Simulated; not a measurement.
Start of a relaxation of Ru 8H (hcccccch) (a stacking that need not occur in nature):

```
CELL_PARAMETERS angstrom
      2.69463     0.00000     0.00000
     -1.34731     2.33362     0.00000
      0.00000     0.00000    17.60123
ATOMIC_POSITIONS crystal
  Ru 0.00000 0.00000 0.00000
  Ru 0.66667 0.33333 0.12500
  Ru 0.33333 0.66666 0.25000
  Ru 0.00000 0.00000 0.37500
  Ru 0.66667 0.33333 0.50000
  Ru 0.33333 0.66666 0.62500
  Ru 0.00000 0.00000 0.75000
  Ru 0.66667 0.33333 0.87500
```

Calculation: PBE (plane waves to 420 eV, PAW). Scalar-relativistic, without spin–orbit coupling; the runs are not spin-polarised. Its k-point mesh 21×21×3, Fermi–Dirac width 0.05 eV.

Held fixed: nothing of the cell; free forces relaxed under 0.01 eV/Å.

Task: What does it relax into, and how much energy is released?

Result: The energy falls by 0.041 eV, and the end has space group P-3m1, which the start had and the run cannot lower.

```
CELL_PARAMETERS angstrom
      2.70273     0.00000     0.00000
     -1.35137     2.34064     0.00000
      0.00000     0.00000    17.48048
ATOMIC_POSITIONS crystal
  Ru 0.00000 0.00000 0.99811
  Ru 0.66667 0.33333 0.12252
  Ru 0.33333 0.66667 0.24945
  Ru 0.00000 0.00000 0.37436
  Ru 0.66667 0.33333 0.50064
  Ru 0.33333 0.66667 0.62555
  Ru 0.00000 0.00000 0.75248
  Ru 0.66667 0.33333 0.87689
```
